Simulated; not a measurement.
Band offset of AlP/ZnS (11-20) on AlP by the potential line-up, from a (11-20) superlattice of 7 layers of AlP and 7 of ZnS (both in the wurtzite type), in-plane lattice that of AlP; the cell holds Al14P14Zn14S14 (AlP and ZnS held in this type, which need not be the stable form). Offsets are the edge of ZnS less that of AlP.

Values marked by level come from PBE (plane waves to 420 eV, PAW); HSE06 (plane waves to 420 eV, PAW); HSE06 with spin-orbit coupling (plane waves to 420 eV, PAW). Geometries and values that name no level are of the first. Values not marked SOC have no spin–orbit coupling; PBE gaps are too small against experiment. Its k-point mesh 4×4×1, Fermi–Dirac width 0.01 eV. HSE06 ran on meshes of its own (3×3×5, 3×3×1); its edges and gaps are taken over the mesh and over extra points off it, mostly where PBE has its edges.

```json
[
 {"quantity (eV)": "valence edge over the bulk's mean potential (HSE06)", "AlP": "2.303", "ZnS": "1.405"},
 {"quantity (eV)": "conduction edge over the same (HSE06)", "AlP": "4.983", "ZnS": "4.550"}
]
```

In the superlattice the mean electrostatic potential energy in ZnS lies +0.053 eV against that in AlP (PBE).

Question: Work out the offsets and the type of alignment.

Answer: Valence: 1.405 − (2.303) + (+0.053) = -0.85 eV. Conduction: 4.550 − (4.983) + (+0.053) = -0.38 eV. The junction is type II (staggered).
